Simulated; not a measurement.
Arrangements of (Ga,Zn)(As,Se) (zinc blende start, 32 atoms, Ga 0.500, Zn 0.500, As 0.500, Se 0.500; order is counted within each sublattice, cation–cation and anion–anion: 0 is random, negative favours unlike neighbours; it doesn't count the Ga–Se and Zn–As bonds, which break the octet rule locally and strongly affect the energy; mixing enthalpies are against zinc blende GaAs and ZnSe):

A. P1 cell, first-shell order 0.00
B. P1 cell, first-shell order -0.08
C. Pmm2 cell, first-shell order -0.33

Calculation: PBE (plane waves to 420 eV, PAW). Spin–orbit coupling is left out; PBE gaps are too small against experiment.

Task: Order them by mixing enthalpy, lowest first.

Result: C (132 meV), B (156 meV), A (168 meV), each per cation–anion pair
